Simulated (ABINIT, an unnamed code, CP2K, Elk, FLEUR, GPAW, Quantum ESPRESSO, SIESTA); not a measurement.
## One structure in several programs: MgSe (F-43m, 2 atoms in the cell)

Self-consistent single point.

```yaml
crystal:
  lattice:
    - [0.00000, 2.96893, 2.96893]
    - [2.96893, 0.00000, 2.96893]
    - [2.96893, 2.96893, 0.00000]
  atoms:
    - { symbol: Mg, position: [0.00000, 0.00000, 0.00000] }
    - { symbol: Se, position: [0.25000, 0.25000, 0.25000] }
```

All programs got the same cell, k-point mesh and kind of occupations (in the unnamed code's words: kpoints.mp_grid.grid = 7 7 7; scf.occupations.method = fermi_dirac; scf.occupations.width = 0.02 eV); potentials, basis and cutoffs are each program's usual ones.

```csv
code,model,pressure (GPa),gap on the mesh (eV),k-points,cutoff
FLEUR,"PBEsol, all-electron FLAPW (FLEUR), scalar-relativistic valence",–,2.582,30,Kmax 4.5 1/bohr
CP2K,"PBEsol, GPW, DZVP-MOLOPT-SR-GTH basis, GTH-PBE potentials (GTH_POTENTIALS)",1.65,2.366,172,grid 1000 Ry
ABINIT,"PBEsol, PAW (JTH v2.0 PBE PAW, files made for PBE)",-0.09,2.525,20,544 eV
Quantum ESPRESSO,"PBEsol, PseudoDojo standard norm-conserving (PBESOL) pseudopotentials",-0.01,2.512,20,90 Ry
unnamed code,"PBEsol, PAW files made with PBE",-0.03,2.518,20,default
GPAW,"PBEsol, GPAW PAW datasets PBEsol (made by gpaw-setup)",0.05,2.527,20,800 eV
Elk,"PBEsol, all-electron FP-LAPW, Elk's shipped species files, APW+lo basis with extra local orbitals",–,2.466,30,rgkmax 8
SIESTA,"GGA PBEsol, numerical atomic orbitals DZP, PseudoDojo PBEsol standard norm-conserving potentials (rewritten from UPF to PSML)",1.93,2.591,172,grid 350 Ry
```

A dash marks a value that a program does not give, or that is left out as unsure.

Gaps are read on the mesh.

The spread over the programs that give each value: pressure within 2.02 GPa; gap on the mesh within 0.225 eV.

The starting cell comes from a database of computed structures (which also holds hypothetical and non-ambient phases and stackings), without a prior relaxation at this level.

Task: Why do the programs differ, and what cannot be compared?

Result: Differences of this kind can come from the potentials, where these differ, and from what each basis and cutoff leave unconverged. The valence holds different numbers of electrons (FLEUR 26, CP2K 16, ABINIT 16, Quantum ESPRESSO 26, the unnamed code 26, GPAW 16, SIESTA 26). The zero of total energies and Fermi levels follows the potentials and each program's conventions, so they are not compared here. CP2K and SIESTA use small atom-centred bases, whose incompleteness enters pressures, forces and empty levels differently from a plane-wave cutoff. FLEUR and Elk treat all electrons, but the usual bases taken here (sphere radii, linearisation, local orbitals, empty states) were not tested for convergence, so the values are no reference for the others. The unnamed code's pressure is given at a fixed set of plane waves, as the other plane-wave codes print theirs. The programs reduce the same mesh by symmetry to different extents, which changes the work and not the result. In the pressure, CP2K (by 1.67) and SIESTA (by 1.95) lie more than 1 GPa from the median of the plane-wave programs. In the gap, CP2K (by 0.156) lies more than 0.12 eV from the median of the plane-wave programs.

Keys are those of the unnamed code.
